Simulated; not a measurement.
Step 2 of the relaxation of C interstitial in beta tin, charge 0: positions (Å) and forces (eV/Å). Level of theory: PBE, PAW (plane waves to 420 eV). 5×5×3 Γ-centred k-points, no spin polarisation. The relaxation began from host sites. No random moves were made, so the site's symmetry is held. Other starts of this defect can end lower.

```
33
Lattice="5.9351 5.9351 0.0000 -5.9351 5.9351 0.0000 0.0000 0.0000 12.9045" Properties=species:S:1:pos:R:3:forces:R:3 pbc="T T T"
Sn     0.0148    -0.0148     0.0000   -0.0379    0.0379    0.0000
Sn    -3.1222     2.9109     1.7232    0.1765   -0.1825   -0.1619
Sn     0.0524     3.0302     0.7673   -0.1946   -0.1219   -0.0585
Sn    -2.9453     5.9561     2.4121   -0.0593   -0.1470   -0.0336
Sn     3.0374     2.9306     1.6061   -0.0200    0.0530    0.0042
Sn    -0.0355     5.9706     0.0000    0.0343   -0.0343    0.0000
Sn     2.9308     5.8381     2.5033    0.0318   -0.0678    0.0791
Sn    -0.0319     8.8582     0.8050    0.0594    0.0767   -0.0647
Sn     0.0089    -0.0146     3.2145    0.0164    0.0249   -0.0471
Sn    -2.9804     2.9407     4.8837    0.0305   -0.0065   -0.0638
Sn    -0.0223     2.9563     4.0190   -0.0237   -0.0263   -0.0592
Sn    -2.9583     5.9213     5.6497   -0.0203   -0.0269   -0.0354
Sn     2.9702     2.9509     4.8320   -0.0667    0.0105   -0.0092
Sn    -0.0309     5.9448     3.2409   -0.0046   -0.0390    0.0284
Sn     2.9616     5.9148     5.6664    0.0168   -0.0240    0.0071
Sn    -0.0189     8.8966     4.0404    0.0156    0.0424    0.0327
Sn     0.0026    -0.0026     6.4522   -0.0169    0.0169    0.0000
Sn    -2.9407     2.9804     8.0207    0.0065   -0.0305    0.0638
Sn     0.0203     2.9735     7.2381    0.0240   -0.0168   -0.0071
Sn    -2.9615     5.9540     8.8640   -0.0424   -0.0156   -0.0327
Sn     2.9842     2.9649     8.0724   -0.0105    0.0667    0.0092
Sn    -0.0049     5.9400     6.4522    0.0159   -0.0159    0.0000
Sn     2.9788     5.9574     8.8855    0.0263    0.0237    0.0592
Sn     0.0138     8.8934     7.2548    0.0269    0.0203    0.0354
Sn     0.0146    -0.0089     9.6900   -0.0249   -0.0164    0.0471
Sn    -2.9109     3.1222    11.1812    0.1825   -0.1765    0.1619
Sn     0.0970     3.0043    10.4012    0.0678   -0.0318   -0.0791
Sn    -2.9231     5.9670    12.0994   -0.0767   -0.0594    0.0647
Sn     3.0045     2.8977    11.2984   -0.0530    0.0200   -0.0042
Sn    -0.0097     5.9660     9.6635    0.0390    0.0046   -0.0284
Sn     2.9049     5.8827    12.1371    0.1219    0.1946    0.0585
Sn    -0.0210     8.8804    10.4924    0.1470    0.0593    0.0336
C     -1.8898     1.8898     0.0000   -0.3877    0.3877    0.0000
```

The cell's energy here lies 0.45 eV above the relaxed end, reached after 9 steps.
